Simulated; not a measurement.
The reference is Ir in the fcc (Cu type) structure (space group Fm-3m, No. 225; a = 3.872 Å; relaxed with 0.1 eV smearing). Axes: x, y, z lie along the cube axes.

All numbers come from PBE (PAW, spin-orbit coupling left out).

Strains are applied to the cell and any free atomic positions relax; under biaxial strain the out-of-plane vector relaxes too.

One change was made to it. Results:

```json
[
 {"quantity": "energy relative to the base (free energy F)", "base": "0 meV/atom", "after": "+21 meV/atom"},
 {"quantity": "pressure (mean of the normal stresses, compression positive)", "base": "0.0 GPa", "after": "9.6 GPa"},
 {"quantity": "shortest interatomic distance", "base": "2.738 Å", "after": "2.692 Å"}
]
```

Which change produced these results?
A) biaxial strain −2.08 %, plane normal [111], relaxed out of plane
B) biaxial strain +1.67 %, plane normal [111], relaxed out of plane
C) biaxial strain −1.67 %, plane normal [111], relaxed out of plane
D) biaxial strain +2.50 %, plane normal [111], relaxed out of plane

C, biaxial strain −1.67 %, plane normal [111], relaxed out of plane. For comparison, the energy relative to the base in the other runs: biaxial strain +1.67 %, plane normal [111], relaxed out of plane gives +18 meV/atom; biaxial strain −2.08 %, plane normal [111], relaxed out of plane gives +33 meV/atom; biaxial strain +2.50 %, plane normal [111], relaxed out of plane gives +40 meV/atom.

Stability against distortions was not tested. The final runs are not spin-polarised.
